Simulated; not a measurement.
The parent structure is CsSnBr3 in the cubic perovskite structure (space group Pm-3m, No. 221; a = 5.7645 Å).

The change: a hydrostatic pressure of 3 GPa.

Levels (PAW): PBEsol (420 eV, scalar-relativistic without spin-orbit coupling); r2SCAN (500 eV, without spin-orbit coupling).

The geometry is relaxed with PBEsol.

```
Property           Value
---------------  -------
PBEsol pressure  3.0 GPa
```

Question: What does r2SCAN give at this geometry for the pressure?

Answer: The pressure rises by 1.2 GPa (3.0 GPa → 4.2 GPa).

Single points use the geometry relaxed with PBEsol. Their cutoffs differ, which shifts pressures a little. The mesh was chosen for an insulator and is coarse for the gapless case. Load acts through the strain it causes; cell and atoms are relaxed under it. No phonon test of stability was made. The final runs are not spin-polarised. Many cubic perovskites are stable only at high temperature; tilts and polar distortions were not tested.
